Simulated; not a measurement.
Substrate model: beta-cristobalite SiO2(111) with single silanols, 2x2 cell, lowest Si atoms H-capped and held; cell 10.3 x 10.3 Å at 60°; in-plane lattice constant set by hand; about 7 Å thick over the host's atoms, 24 atoms held. Calculation: PBE-D3(BJ) (plane waves to 420 eV, PAW). k mesh 1 x 1 x 1. The slab states were run without spin polarisation. No spin-orbit coupling. Results hold for this slab, coverage and mesh. Barriers come from a climbing-image nudged elastic band between relaxed ends, or a saddle search from its top (force threshold 0.05 eV/Å), without zero-point or thermal terms. The ends were relaxed from one prepared geometry each.

Elementary step: TMI exchanges a ligand with a surface O-H group and alkane forms.

Top of the path, atoms near the reaction:

```
atom     x (Å)  y (Å)   z (Å)
------  ------  -----  ------
Si(12)   7.400  4.554   7.598
O(29)    5.922  5.246   7.522
O(36)    7.436  3.209   6.671
O(41)    8.483  5.667   7.088
O(50)    7.796  4.178   9.129
H(51)    7.259  3.814  10.111
In(a0)   8.284  5.453  10.945
C(a1)    6.834  3.584  11.507
H(a2)    7.086  2.516  11.428
H(a3)    7.055  3.839  12.559
H(a4)    5.751  3.722  11.383
C(a5)    6.950  7.139  10.756
H(a6)    5.983  6.716  10.459
H(a7)    6.848  7.704  11.688
H(a8)    7.367  7.785   9.973
C(a9)   10.364  5.041  11.337
H(a10)  10.612  5.095  12.403
H(a11)  10.566  4.031  10.962
H(a12)  10.947  5.796  10.793
```

A partial Hessian moves only the atoms 50, 51, a0, a1, a2, a3, a4, a5; the rest stay at rest.

Problem. What modes does it give at the top, and is this a first-order saddle within these atoms?

Solution. 1021i, 66, 77, 103, 136, 180, 208, 300, 334, 423, 540, 687, 761, 852, 1041, 1047, 1074, 1168, 1410, 1428, 1639, 2934, 2997, 3052 cm^-1. One clearly imaginary mode, so it is.

Problem. At the start the same atoms give 64, 67, 86, 117, 120, 181, 202, 292, 305, 474, 637, 674, 680, 746, 948, 1024, 1026, 1146, 1411, 1412, 2972, 3056, 3061, 3712 cm^-1. What is the zero-point correction to the barrier, and the harmonic (Vineyard) prefactor?

Solution. Zero-point correction -0.12 eV, half the sum of the real modes at the top less that at the start, which turns the barrier of 0.65 eV into 0.53 eV. Prefactor about 4e+12 per second, the product of the start's frequencies over that of the top's real ones, within this small set of atoms; it goes with the uncorrected barrier, not with the corrected one.

Here TMI is trimethylindium. The cristobalite slab is an idealised model of a hydroxylated silica surface, not a relaxed bulk phase.
